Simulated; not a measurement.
Take CaCl2 (space group Pnnm, No. 58; a = 6.1968 Å, b = 6.4202 Å, c = 4.1255 Å) as the base.

The change: cell and atoms relaxed at a pressure of 3 GPa.

Levels (PAW): PBEsol (420 eV, scalar-relativistic without spin-orbit coupling); HSE06 (420 eV, spin-orbit coupling left out).

The geometry is relaxed with PBEsol.

PBEsol band gap: 5.26 eV

With HSE06 at the same geometry, the band gap goes up by 1.67 eV, from 5.26 eV to 6.93 eV.

Single points use the geometry relaxed with PBEsol. Load acts through the strain it causes; cell and atoms are relaxed under it. Whether these cells are dynamically stable was not tested.
